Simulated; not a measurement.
Start of a relaxation of (CaSe)1/(PbS)3 rock salt (001) superlattice on CaSe:

```xyz
8
Lattice="4.2125 0.0000 0.0000 0.0000 4.2125 0.0000 0.0000 0.0000 12.0164" Properties=species:S:1:pos:R:3 pbc="T T T"
Ca     0.0000     0.0000     0.0000
Se     2.1063     2.1063     0.0000
Pb     2.1063     2.1063     2.9956
S      0.0000     0.0000     2.9956
Pb     0.0000     0.0000     6.0082
S      2.1063     2.1063     6.0082
Pb     2.1063     2.1063     9.0208
S      0.0000     0.0000     9.0208
```

Level of theory: PBE (plane waves to 420 eV, PAW). Scalar-relativistic, without spin–orbit coupling. Its k-point mesh 7×7×3, Fermi–Dirac width 0.01 eV.

Held fixed: cell quantities a, b, angles; free forces relaxed under 0.02 eV/Å.

Question: What does it relax into, and how much energy is released?

Answer: The energy falls by 0.034 eV, and the end has space group P4/mmm, which the start had and the run cannot lower.

```xyz
8
Lattice="4.2125 0.0000 0.0000 0.0000 4.2125 0.0000 0.0000 0.0000 12.0409" Properties=species:S:1:pos:R:3 pbc="T T T"
Ca     0.0000     0.0000     0.0000
Se     2.1063     2.1063     0.0000
Pb     2.1063     2.1063     3.0334
S      0.0000     0.0000     2.9386
Pb     0.0000     0.0000     6.0204
S      2.1063     2.1063     6.0204
Pb     2.1063     2.1063     9.0075
S      0.0000     0.0000     9.1022
```
